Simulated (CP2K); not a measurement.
## CP2K run on CaF2 (I4mm, 3 atoms in the cell): self-consistent single point

Method of the run: PBE, GPW, DZVP-MOLOPT-SR-GTH basis, GTH-PBE potentials (GTH_POTENTIALS) (CP2K).

Input:

```
&GLOBAL
  PROJECT bulk
  RUN_TYPE ENERGY_FORCE
  PRINT_LEVEL MEDIUM
&END GLOBAL
&FORCE_EVAL
  METHOD Quickstep
  STRESS_TENSOR ANALYTICAL
  &DFT
    BASIS_SET_FILE_NAME BASIS_MOLOPT
    POTENTIAL_FILE_NAME GTH_POTENTIALS
    &QS
      METHOD GPW
      EPS_DEFAULT 1E-11
    &END QS
    &MGRID
      CUTOFF 550
      REL_CUTOFF 50
      NGRIDS 5
    &END MGRID
    &SCF
      SCF_GUESS ATOMIC
      EPS_SCF 1E-6
      MAX_SCF 100
      ADDED_MOS 5
      &DIAGONALIZATION
        ALGORITHM STANDARD
      &END DIAGONALIZATION
      &MIXING
        METHOD BROYDEN_MIXING
        ALPHA 0.3
        NBUFFER 8
        BETA 1.5
      &END MIXING
      &SMEAR ON
        METHOD FERMI_DIRAC
        ELECTRONIC_TEMPERATURE [K] 232.09
      &END SMEAR
    &END SCF
    &KPOINTS
      SCHEME MACDONALD 4 4 4 0.125 0.125 0.125
    &END KPOINTS
    &XC
      &XC_FUNCTIONAL PBE
      &END XC_FUNCTIONAL
    &END XC
    &PRINT
      &MO
        EIGENVALUES T
        OCCUPATION_NUMBERS T
        NDIGITS 8
        FILENAME mo
        &EACH
          QS_SCF 0
        &END EACH
        ADD_LAST NUMERIC
      &END MO
      &MULLIKEN ON
      &END MULLIKEN
    &END PRINT
  &END DFT
  &SUBSYS
    &CELL
      A 3.88010700 0.00000000 0.00000000
      B 1.94005400 3.36027100 0.00000000
      C 1.94005400 1.12009000 3.16809400
      PERIODIC XYZ
    &END CELL
    &COORD
      Ca       0.03535553     0.02041253    -0.02886767
      F        1.94005375     1.12009025     0.79202350
      F        5.82016125     3.36027075     2.37607050
    &END COORD
    &KIND Ca
      BASIS_SET DZVP-MOLOPT-SR-GTH
      POTENTIAL GTH-PBE-q10
    &END KIND
    &KIND F
      BASIS_SET DZVP-MOLOPT-SR-GTH
      POTENTIAL GTH-PBE-q7
    &END KIND
  &END SUBSYS
  &PRINT
    &FORCES ON
    &END FORCES
    &STRESS_TENSOR ON
    &END STRESS_TENSOR
  &END PRINT
&END FORCE_EVAL
```

Log, with long lists cut:

```
 GLOBAL| Method name                                                        CP2K
 GLOBAL| Project name                                                       bulk
 GLOBAL| Run type                                                   ENERGY_FORCE

 CELL| Volume [angstrom^3]:                                            41.306278
 CELL| Vector a [angstrom]:       3.880     0.000     0.000   |a| =     3.880107
 CELL| Vector b [angstrom]:       1.940     3.360     0.000   |b| =     3.880107
 CELL| Vector c [angstrom]:       1.940     1.120     3.168   |c| =     3.880107
 CELL| Angle (b,c), alpha [degree]:                                    60.000000
 CELL| Angle (a,c), beta  [degree]:                                    59.999992
 CELL| Angle (a,b), gamma [degree]:                                    59.999992
 CELL| Numerically orthorhombic:                                              NO
 CELL| Periodicity                                                           XYZ

 DFT| Spin restricted Kohn-Sham (RKS) calculation                            RKS
 DFT| Multiplicity                                                             1
 DFT| Number of spin states                                                    1
 DFT| Charge                                                                   0
 DFT| XC density smoothing                                                  NONE
 DFT| XC derivatives                                                          PW

 QS| Method:                                                                 GPW
 QS| Density plane wave grid type                        NON-SPHERICAL FULLSPACE
 QS| Number of grid levels:                                                    5
 QS| Density cutoff [a.u.]:                                                275.0
 QS| Multi grid cutoff [a.u.]: 1) grid level                               275.0
   [... lines left out ...]
 BRILLOUIN| Wavefunction type                                            COMPLEX
 BRILLOUIN| List of Kpoints [2 Pi/Bohr]                                       36
 BRILLOUIN| Number           Weight            X              Y              Z
 BRILLOUIN|     1           0.03125       -0.25000       -0.25000       -0.25000
 BRILLOUIN|     2           0.03125       -0.25000       -0.25000        0.00000
 BRILLOUIN|     3           0.03125       -0.25000       -0.25000        0.25000
   [... 33 lines left out ...]
 *******************************************************************************

 Extrapolation method: initial_guess

 Re-scaling the density matrix to get the right number of electrons
                  # Electrons              Trace(P)               Scaling factor
                           24                24.000                        1.000

 Number of electrons:                                                         24
 Number of occupied orbitals:                                                 12
 Number of molecular orbitals:                                                17

 Number of orbital functions:                                                 40
 Number of independent orbital functions:                                     40
 SCF WAVEFUNCTION OPTIMIZATION

  Step     Update method      Time    Convergence         Total energy    Change
     1 NoMix/Diag. 0.30E+00      -     2.03775789       -85.5229683128 -8.55E+01
     2 Broy./Diag. 0.30E+00      -     0.04180353       -82.4267802781  3.10E+00
     3 Broy./Diag. 0.30E+00      -     0.04973033       -84.3472510087 -1.92E+00
     4 Broy./Diag. 0.30E+00      -     0.00844075       -85.3779008687 -1.03E+00
     5 Broy./Diag. 0.30E+00      -     0.00913457       -85.2078810831  1.70E-01
     6 Broy./Diag. 0.30E+00      -     0.00453411       -85.4757348653 -2.68E-01
     7 Broy./Diag. 0.30E+00      -     0.00258189       -85.4532229477  2.25E-02
   [... 3 lines left out ...]
    11 Broy./Diag. 0.30E+00      -     0.00003053       -85.4798561298  1.39E-03
    12 Broy./Diag. 0.30E+00      -     0.00003079       -85.4805878243 -7.32E-04
    13 Broy./Diag. 0.30E+00      -     0.00000289       -85.4805720570  1.58E-05
    14 Broy./Diag. 0.30E+00      -     0.00000356       -85.4805268814  4.52E-05
    15 Broy./Diag. 0.30E+00      -     0.00000013       -85.4805385394 -1.17E-05
  *** SCF run converged in    15 steps ***

  Electronic density on regular grids:        -23.9999999996        0.0000000004
  Core density on regular grids:               23.9999999999       -0.0000000001
  Total charge density on r-space grids:        0.0000000003
  Total charge density g-space grids:           0.0000000003

  Overlap energy of the core charge distribution:               0.00000000000000
  Self energy of the core charge distribution:               -200.95686333546368
  Core Hamiltonian energy:                                     53.42168487501802
  Hartree energy:                                              76.69628946872426
  Exchange-correlation energy:                                -14.64164954763315
  Electronic entropic energy:                                  -0.00000000000000
  Fermi energy:                                                 0.28845280280100

  Total energy:                                               -85.48053853935454
  Total energy (extrapolated to T->0):                        -85.48053853935454

                     Mulliken Population Analysis

 #  Atom  Element  Kind  Atomic population                           Net charge
       1     Ca       1          8.668951                              1.331049
       2     F        2          7.665525                             -0.665525
       3     F        2          7.665525                             -0.665525
 # Total charge                             24.000000                  0.000000

 ENERGY| Total FORCE_EVAL ( QS ) energy [hartree]            -85.480537821869831

 FORCES| Atomic forces [hartree/bohr]
 FORCES|   Atom     x               y               z               |f|
 FORCES|      1 -3.36402041E-03 -1.94221391E-03  2.74671382E-03   4.75744312E-03
 FORCES|      2  1.60791043E-03  9.28332792E-04 -1.31161682E-03   2.27321720E-03
 FORCES|      3  1.60595276E-03  9.27186758E-04 -1.31213142E-03   2.27166204E-03
 FORCES| Sum    -1.50157219E-04 -8.66943623E-05  1.22965575E-04
 FORCES| Total atomic force                                       2.12564427E-04

 STRESS| Analytical stress tensor [bar]
 STRESS|                        x                   y                   z
 STRESS|      x        2.78356861700E+04  -6.30452770121E+01   3.25452090929E+02
 STRESS|      y       -6.30452770121E+01   2.79085304839E+04   1.87994556062E+02
 STRESS|      z        3.25452090929E+02   1.87994556062E+02   2.77754730999E+04
 STRESS| 1/3 Trace                                             2.78398965846E+04
```

The run converged in 15 iterations.

The starting cell has typed, rounded lattice constants, without a prior relaxation at this level. Its lattice was rescaled by up to half a per cent. One atom was moved a little off its site on purpose. Values carry the incompleteness of an atom-centred basis.

Cost on one core of a shared machine: roughly 30 s.
